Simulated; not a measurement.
**Effective masses and thermopower of Si (Imma)**

```xyz
2
Lattice="0.0170 2.7316 2.7049 2.7316 0.0170 2.7049 2.7486 2.7486 0.0000" Properties=species:S:1:pos:R:3 pbc="T T T"
Si     0.0000     0.0000     0.0046
Si     1.3743     1.3743     1.3479
```

Computed with PBE with spin-orbit coupling, rigid bands (plane waves, PAW). Condition of this run: uniaxial stress along [110] of -1.8 GPa (compression positive) (the target of the relaxation). Geometry: cell and atoms relaxed with PBEsol, then loaded as said.

The band gap is 0.46 eV and the electron conductivity mass (300 K, dilute) is 0.22 (x), 0.22 (y), 1.13 (z) mₑ. The hole conductivity mass (300 K, dilute) is 0.35 mₑ and the effective density of states N_c (300 K) comes out as 1.2e19 cm⁻³. The effective density of states N_v (300 K) is 1.1e19 cm⁻³. The density-of-states mass, electrons is 0.62 mₑ, the density-of-states mass, holes comes out as 0.57 mₑ and the Seebeck coefficient, n-type 1e19 cm⁻³, 300 K comes out as -266 μV/K. The Seebeck coefficient, p-type 1e19 cm⁻³, 300 K is 290 μV/K. The best p-type power factor at 300 K for τ = 10 fs (best axis; densities from 1e16 to 1e21 cm⁻³ tried, whether or not they can be reached) comes out as 13.9 μW/(cm·K²) at 3e20 cm⁻³.

Rigid bands; masses and Seebeck coefficients take one relaxation time τ for all states and one kind of carrier; polarons and phonon drag are left out. Geometry: cell and atoms relaxed with PBEsol.
